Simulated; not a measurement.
Adsorption energy and surface dipole of H on the unreconstructed (110) surface of RhAl (top plane Al + Rh), one in a 2x2 cell, started at the site 'top Al', worked from the runs' numbers; total energies count from the potentials' own zero.

Computed with r2SCAN, at the PBE geometry (plane waves to 500 eV, PAW).

Model: 33-atom slab, 6.5 Å thick at the start under the adsorbate (thin: gaps and levels are the slab's own), 5x4x1 mesh, Fermi-Dirac 0.1 eV, dipole correction, single point; on the structure that PBE left; no spin, no spin-orbit, no U, no dispersion correction.

```
quantity                                              value
-------------------------------------------  --------------
slab with the adsorbate                      -111330.247 eV
clean slab, same cell and mesh               -111315.011 eV
reference, ½ H2(g)                               -15.945 eV
area of the cell                                   50.96 Å²
shift of the top vacuum level on adsorption        0.112 eV
```

Problem. What is the adsorption energy against this reference?

Solution. E(slab + adsorbate) − E(slab) − E(reference) = 0.71 eV, so the adsorbate is less stable at this site than in the reference, at a coverage of 1.96 a nm². Symmetry holds the H atom right on top of Al, so this needn't be a minimum, and other sites may bind it more strongly.

Problem. What dipole does the adsorbate add along the outward normal (Helmholtz relation, ε₀ = 0.005526 e/(V·Å))?

Solution. p = −ε₀·A·ΔV = -0.032 e·Å = -0.15 D; its negative end points to the vacuum, which raises the vacuum level.
